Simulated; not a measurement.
Consider the formation energy of BeSnN2 (Pna2₁) from the elements. Reaction: Sn (white tin) + Be (hcp) + N2 (gas) → BeSnN2 (Pna2₁). A negative value means that the right-hand side lies lower. The value is per atom of the solid.

BeSnN2 (Pna2₁), 16 atoms in the cell; this is a structure built by hand that this text hasn't matched to a measured one, k-point mesh 8×8×6 on the run's own vectors.
```
BeSnN2
1.0
    0.00000     0.00000     5.14281
    5.53369     0.00000     0.00000
    0.00000     6.28087     0.00000
Sn Be N
4 4 8
Direct
  0.99677   0.60325   0.87766
  0.49677   0.39675   0.12234
  0.49677   0.89675   0.37766
  0.99677   0.10325   0.62234
  0.99947   0.07491   0.12448
  0.49947   0.92509   0.87552
  0.49947   0.42509   0.62448
  0.99947   0.57491   0.37552
  0.40475   0.60428   0.85141
  0.90475   0.39572   0.14859
  0.90475   0.89572   0.35141
  0.40475   0.10428   0.64859
  0.34503   0.55213   0.39983
  0.84503   0.44787   0.60017
  0.84503   0.94787   0.89983
  0.34503   0.05213   0.10017
```

Sn (white tin, I4₁/amd), 2 atoms in the cell, k-point mesh 22×22×22 on the run's own vectors. Conventional cell: a = b = 5.9457 Å, c = 3.2170 Å, α = β = γ = 90.00°.

Be (hcp, P6₃/mmc), 2 atoms in the cell, k-point mesh 30×30×16 on the run's own vectors. Conventional cell: a = b = 2.2644 Å, c = 3.5629 Å, α = β = 90.00°, γ = 120.00°.

An isolated N2 molecule (singlet) in a box of 11 × 11 × 13 Å.

Plane-wave PAW calculations with the program, its default PAW set, cutoff 420 eV. The structures are at rest with PBE; other levels are single points on them. HSE06 runs on coarser k-point meshes, mended by the PBE difference between the two meshes. Some cells are metallic or hold partly filled levels, where a hybrid on a coarse mesh is less sure. Neutral cells; Fermi-Dirac smearing of at most 0.10 eV in the solids, energies taken to zero width. The lattices are those relaxed with PBE, so at other levels the solids can be strained, which adds to the spread. A dispersion term (D3(BJ), or D4 for r2SCAN) was computed beside these levels and is taken off wherever the name lacks it. No zero-point or thermal terms. No structure search was made; lower ones may exist. Spin-orbit coupling is left out.

Question: What value does PBE give?

Answer: -0.31 eV/atom, for Sn (white tin) + Be (hcp) + N2 (gas) → BeSnN2 (Pna2₁).

Question: List the value at the remaining levels and say how far they part.

Answer: 
```tsv
Method	value (eV/atom)	less PBE
HSE06	-0.37	-0.06
```

The levels span 0.06 eV/atom, from HSE06 (-0.37) to PBE (-0.31).
